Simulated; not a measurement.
Start of a relaxation of (Ru,Ti) alloy cell RuTi3 (hexagonal close-packed start), prepared with a machine-learned potential:

```xyz
16
Lattice="0.4848 -4.8759 -4.4517 -0.1614 5.1313 -4.7295 5.5317 -0.4979 4.3847" Properties=species:S:1:pos:R:3 pbc="T T T"
Ru     1.6581    -0.7937    -3.3521
Ti     5.7946     1.2244     0.7111
Ti     6.1506    -3.6555     1.1522
Ti     4.4844    -1.1222     0.9891
Ti     3.0007     1.5374    -3.3332
Ti     3.4057    -3.2986    -3.7856
Ti     1.4750     4.2723    -3.5090
Ti     4.5520    -0.8747    -3.4971
Ti     2.7412    -1.8042    -1.3117
Ti     1.1324     0.6454    -1.2879
Ru     1.5502     1.0078    -5.8744
Ti    -0.4009     3.3175    -5.7528
Ru     4.1122     0.3358    -1.2425
Ti     4.1916    -4.4483    -1.1946
Ru     2.5349     3.1326    -1.4578
Ti     0.4583    -1.4162    -5.6256
```

These are PBE (plane waves to 420 eV, PAW) values and carry that method's errors. No spin–orbit coupling; the runs are not spin-polarised. Its k-point mesh 6×6×6, Fermi–Dirac width 0.05 eV.

Held fixed: nothing of the cell; free forces relaxed under 0.03 eV/Å.

What does it relax into, and how much energy is released?

The energy falls by 1.586 eV, and the end has space group P1.

```xyz
16
Lattice="0.4391 -5.1110 -4.5266 -0.4031 5.1406 -4.5764 5.4784 -0.5185 4.5058" Properties=species:S:1:pos:R:3 pbc="T T T"
Ru     1.7506    -0.8105    -3.3521
Ti     5.7454     1.4216     0.8992
Ti     6.1552    -3.6970     1.1580
Ti     4.5839    -1.0424     1.0465
Ti     2.9268     1.5549    -3.3263
Ti     3.4156    -3.5449    -3.6203
Ti     1.3495     4.3663    -3.2891
Ti     4.3842    -1.0028    -3.3095
Ti     2.5595    -2.1537    -1.1506
Ti     1.0019     0.5568    -1.1709
Ru     1.0660     0.6563    -5.7378
Ti    -0.7995     3.2449    -5.7149
Ru     3.6810     0.2491    -1.1587
Ti     4.1003    -4.8540    -1.1538
Ru     2.1519     2.9778    -1.1781
Ti     0.0433    -1.8338    -5.7193
```
